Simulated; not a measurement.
Diamond-type Si stretched along [001] (I4_1/amd), the program with PBE with spin-orbit coupling, rigid bands: Condition of this run: uniaxial stress along [001] of -5.4 GPa (compression positive) (the target of the relaxation). band gap 0.31 eV, N_c = 2.12e19 cm⁻³ and N_v = 1.06e19 cm⁻³ at 300 K, conductivity masses along y (a = (0.00, 2.69, 2.83) Å; b = (2.69, 0.00, 2.83) Å; c = (2.69, 2.69, 0.00) Å) of 0.346 mₑ (electrons) and 0.259 mₑ (holes). Take k_BT = 0.02585 eV.

**Question.** Find the intrinsic carrier density and the intrinsic Fermi level.

**Answer.** n_i = √(N_c N_v) exp(−E_g/2k_BT) = 1.50e19 × exp(−6.00) = 3.7e16 cm⁻³. The level lies (k_BT/2) ln(N_v/N_c) = -9 meV from mid-gap (positive towards the conduction band). Each 0.1 eV added to the gap lowers n_i by a factor of 6.9.

**Question.** What built-in voltage has an abrupt junction with N_A = 1e17 and N_D = 1e17 cm⁻³, all dopants ionised?

**Answer.** V_bi = E_g/e − (k_BT/e) ln(N_c N_v/(N_A N_D)) = 0.31 − 0.02585 × 10.02 = 0.05 V. This is a rough value: the formula takes n_i to be far below the doping, and here n_i is over a third of it.

**Question.** What thermal injection velocity √(2k_BT/πm) limits a ballistic channel along the direction named?

**Answer.** 9.15e6 cm/s for electrons and 1.06e7 cm/s for holes, a ratio of √(m_h/m_e) = 0.865, for dilute carriers.

Rigid, parabolic bands with the computed gap, which PBE puts too low for silicon, so that n_i comes out far too high and V_bi too low; masses take one relaxation time for all states. Geometry: cell and atoms relaxed with PBEsol.
